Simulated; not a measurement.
Defect: interstitial H in monoclinic ZrO2 with all lengths changed by -1 %, charge state +1. Computed with PBE, PAW (plane waves to 420 eV).

96-site cell at the strained lattice (strain from the relaxed PBE one, atoms relaxed), the Γ point alone, smearing 0.01 eV, spin-restricted, no finite-size correction. Energies are static. The charge state is imposed; whether it is stable for some Fermi level was not computed. Sites that were not tried may lie lower.

The step: H moves alone to another site; the atom moves 2.18 Å along (0.20, -0.17, 0.35) of the unit cell; the moving atom starts with neighbours O at 0.99, O at 1.88 Å and ends with O at 0.99, O at 1.95 Å. On the band's own sampling the forward barrier is 0.38 eV. Harmonic modes of the moving H atom alone, all others held, come from finite differences of 0.015 Å. The saddle point's order was not checked.

Problem. Give the atom's modes at both geometries.

Solution. start 21.7, 26.2, 98.4 THz; saddle point 21.6i, 33.6 and 48.8 THz.

Problem. What attempt frequency and zero-point change of the barrier follow from these modes alone, and what classical rate at 500 K?

Solution. ν = (21.7 × 26.2 × 98.4) / (33.6 × 48.8) ≈ 34 THz. The zero-point energy changes the barrier by h/2 × (82.4 − 146.3) THz = -0.132 eV. The classical rate is ν exp(−0.38/0.0431) ≈ 5e9 s⁻¹. One atom's modes give a rough prefactor, not that of the whole cell.
